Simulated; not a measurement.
The reference is CsPbBr$_{3}$ in the cubic perovskite structure (space group Pm-3m, No. 221; a = 6.003 Å).

(Cell as relaxed with PBE.)

Levels (PAW): PBE (420 eV, no spin-orbit coupling); r2SCAN (500 eV, no SOC).

Each level relaxes its own structure.

```tsv
base	PBE	r2SCAN
volume per atom	43.26 Å³	41.87 Å³
lattice parameter a	11.344 bohr	11.220 bohr
band gap	1.78 eV	2.03 eV
```

Perturbation: a hydrostatic pressure of 1.8 GPa.

| quantity | PBE | r2SCAN |
|---|---|---|
| volume per atom | 39.93 Å³ | 38.97 Å³ |
| shift of the gap caused by the change | -0.31 eV | -0.32 eV |

Under 1.8 GPa, PBE's volume per atom lies 0.96 Å³ above r2SCAN's (2.5 %). Neither level is exact; r2SCAN is the comparison here, not a measurement.

Spin-orbit coupling, missing from the scalar runs, can matter with Pb. Load acts through the strain it causes; cell and atoms are relaxed under it. No phonon test of stability was made. Many cubic perovskites are stable only at high temperature; tilts and polar distortions were not tested. This is not the structure that CsPbBr3 has at room temperature and ambient pressure.
